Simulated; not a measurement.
Base system: NaCl in the rock salt structure (space group Fm-3m, No. 225; a = 5.696 Å).

(Cell as relaxed with PBE.)

Levels (PAW): PBE (420 eV, no spin-orbit coupling); r2SCAN (500 eV, no spin-orbit coupling).

Each level relaxes its own structure.

```tsv
quantity	PBE	r2SCAN
volume per atom	23.09 Å³	22.04 Å³
lattice parameter a	5.696 Å	5.608 Å
band gap	5.00 eV	5.97 eV
gap character	direct at Γ	direct at Γ
electron mass	0.40 mₑ	0.40 mₑ
hole mass (degenerate bands, along [100])	0.65, 2.9, 2.9 mₑ	0.65, 2.7, 2.7 mₑ
```

PBE's volume per atom lies 1.05 Å³ above r2SCAN's (4.8 %); PBE's lattice parameter a lies 0.088 Å above r2SCAN's (1.6 %); PBE's band gap lies 0.97 eV below r2SCAN's; the two agree on the gap character and electron mass. Neither level is exact; r2SCAN is the comparison here, not a measurement.

Effective masses come from finite differences of ±0.01 Å⁻¹. Semilocal Kohn–Sham gaps tend to fall short of experiment. No phonon test of stability was made.
